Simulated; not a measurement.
A computed series for SnO: response to strain

The parent structure is SnO in the litharge type structure (space group P4/nmm, No. 129; layered, stacked along the Cartesian z axis).

```yaml
crystal:
  lattice:
    - [3.79274, 0.00000, 0.00000]
    - [0.00000, 3.79274, 0.00000]
    - [0.00000, 0.00000, 4.76440]
  atoms:
    - { symbol: Sn, position: [0.50000, 0.00000, 0.24062] }
    - { symbol: Sn, position: [0.00000, 0.50000, 0.75938] }
    - { symbol: O, position: [0.00000, 0.00000, 0.00000] }
    - { symbol: O, position: [0.50000, 0.50000, 0.00000] }
```

Cartesian axes are those of the cell as printed.

Strains are applied to the cell and any free atomic positions relax; under biaxial strain the out-of-plane vector relaxes too.

Computed with r2SCAN+rVV10, PAW, 500 eV (spin-orbit coupling left out), earlier PAW set.

Computed cases, in order: biaxial strain −0.73 %, plane normal [001], relaxed out of plane; biaxial strain −0.38 %, plane normal [001], relaxed out of plane; the unstrained base; biaxial strain +1.21 %, plane normal [001], relaxed out of plane; biaxial strain +1.80 %, plane normal [001], relaxed out of plane.

Task: Between which two neighbouring cases does the band gap open or close?

Result: Between the unstrained base (zero, but its bands overlap by only about 0.002 eV, less than such a calculation can resolve, so it sits practically at the threshold) and biaxial strain +1.21 %, plane normal [001], relaxed out of plane (0.22 eV). The whole series: biaxial strain −0.73 %, plane normal [001], relaxed out of plane: zero; biaxial strain −0.38 %, plane normal [001], relaxed out of plane: zero; the unstrained base: zero; biaxial strain +1.21 %, plane normal [001], relaxed out of plane: 0.22 eV; biaxial strain +1.80 %, plane normal [001], relaxed out of plane: 0.32 eV.

A case with no gap was solved on a k-mesh chosen for an insulator, which is coarse for it. No phonon test of stability was made. All final runs are without spin polarisation. A zero or small gap of SnO can be the functional's error rather than a property of the material.
